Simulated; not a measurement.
Band offset of AlN/GaN (001) on GaN by the potential line-up, from a (001) superlattice of 6 double layers of AlN and 6 of GaN (both in the zinc blende type), in-plane lattice that of GaN strained by -1 %; the cell holds Al6N12Ga6 (AlN and GaN held in this type, which need not be the stable form). Offsets are the edge of GaN less that of AlN.

Methods: PBE (plane waves to 420 eV, PAW); r2SCAN (plane waves to 500 eV, PAW); HSE06 (plane waves to 420 eV, PAW); HSE06 with spin-orbit coupling (plane waves to 420 eV, PAW). Geometries and values that name no level are of the first. Values not marked SOC have no spin–orbit coupling; PBE gaps are too small against experiment. Its k-point mesh 8×8×1, Fermi–Dirac width 0.01 eV. HSE06 ran on meshes of its own (5×5×1, 6×6×5, 6×6×4, 5×5×4); its edges and gaps are taken over the mesh and over extra points off it, mostly where PBE has its edges.

```
quantity (eV)                                          AlN    GaN
---------------------------------------------------  -----  -----
valence edge over the bulk's mean potential (HSE06)  2.510  3.412
conduction edge over the same (HSE06)                6.773  6.205
```

In the superlattice the mean electrostatic potential energy in GaN lies -0.181 eV against that in AlN (PBE).

**Question.** Work out the offsets and the type of alignment.

**Answer.** Valence: 3.412 − (2.510) + (-0.181) = +0.72 eV. Conduction: 6.205 − (6.773) + (-0.181) = -0.75 eV. The junction is type I (straddling).
